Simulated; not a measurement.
Defect migration in Al2Au (Fm-3m): Al vacancy, neutral cell. These are PBE, PAW (plane waves to 420 eV) values and carry that method's errors.

Cell of 48 host sites held at the relaxed PBE lattice; a 2×2×3 k-point mesh shifted by half a step; Fermi-Dirac width 0.10 eV, spin-restricted; finite-size errors left in. Static, classical nuclei. Spin-orbit coupling is left out. Forms of the defect that were not tried may lie lower.

Barriers: single points on a 3×3×5 k-point mesh shifted by half a step at the bands' geometries.

The step: one Al atom jumps into the vacancy from a nearby Al site; the atom moves 2.93 Å along (0.00, 0.48, 0.00) of the unit cell; the moving atom starts with neighbours 2 Al at 3.02, 2 Al at 3.03, Al at 3.08; 2 Au at 2.60, 2 Au at 2.66 Å and ends with 2 Al at 3.02, 2 Al at 3.03, Al at 3.08; 2 Au at 2.60, 2 Au at 2.66 Å.

Predict the migration barrier of this step from PBE, PAW.

0.96 eV, the same both ways. At the saddle the moving atom has neighbours 2 Au at 2.40 Å. The saddle point's order was not checked, and it lies on a symmetry element of the cell, where a band can be held.
